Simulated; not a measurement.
The reference is B (space group Cmce, No. 64; a = 2.938 Å, b = 5.324 Å, c = 3.264 Å), a hypothetical dense form at zero pressure, not the icosahedral, semiconducting boron found at ambient conditions. Axes: x, y, z lie along a, b, c of the conventional cell.

(Cell as relaxed with PBE.)

Levels (PAW): PBE (420 eV, spin-orbit coupling left out); PBEsol (420 eV, no spin-orbit coupling).

Each level relaxes its own structure.

```
base                 PBE   PBEsol
---------------  -------  -------
volume per atom  6.38 Å³  6.30 Å³
band gap            zero     zero
```

The change: the symmetric strain tensor [0.0141 0.0021 -0.0208; 0.0021 0.0171 0.0115; -0.0208 0.0115 0.0023], atoms relaxed at fixed cell.

```csv
quantity,PBE,PBEsol
largest internal atomic displacement,0.005 Å,[?]
pressure,-7.7 GPa,[?]
band gap,zero,[?]
shortest interatomic distance,1.776 Å,[?]
```

Given the PBE results, estimate those of PBEsol.


- largest internal atomic displacement, PBEsol: 0.005 Å
- pressure, PBEsol: -7.9 GPa
- band gap, PBEsol: zero
- shortest interatomic distance, PBEsol: 1.772 Å

PBE's pressure lies 0.2 GPa above PBEsol's; PBE's shortest interatomic distance lies 0.004 Å above PBEsol's (0.2 %); the two agree on the largest internal atomic displacement and band gap. Neither level is exact; PBEsol is the comparison here, not a measurement.

For a metal this mesh is rough: anisotropic stresses are uncertain by several tenths of a GPa, and small strain energies follow. Each relaxation kept the symmetry of its starting cell; stability was not tested.
